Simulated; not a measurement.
La (Im-3m, No. 229; start mp-10023; high-temperature phase) was calculated with r²SCAN+rVV10 (PAW).

Settings: plane-wave cutoff 560 eV, 18×18×18 k mesh, Fermi–Dirac smearing 0.05 eV, spin-polarised start, scalar-relativistic PAW data made under PBE.

Cell (relaxed at this level):

```
La
1.0
   -2.10242     2.10242     2.10242
    2.10242    -2.10242     2.10242
    2.10242     2.10242    -2.10242
La
1
Direct
  0.00000   0.00000   0.00000
```

What does this level give for the magnetic moment per atom (the cell's total over its atoms)?


* **magnetic moment per atom (the cell's total over its atoms)**: 0.54 μB

The run finds no gap.

Note: the magnetic order was assumed, not searched for or taken from measurement; the relaxation could not lower the start's symmetry, so the cell can be a saddle point above a distorted one; moments this small hang on the smearing and the k mesh, and real lanthanum is a paramagnetic metal without ordered moments, so the ferromagnetic moment here is a miss of this level, not a property of the metal.

Moments are spin moments.

Spin–orbit coupling is not included.

The computed numbers hold no vibrational or temperature effects.

The result took very roughly 90 core-seconds.

A start named mp-… is a Materials Project structure, which can be a computed phase never made.
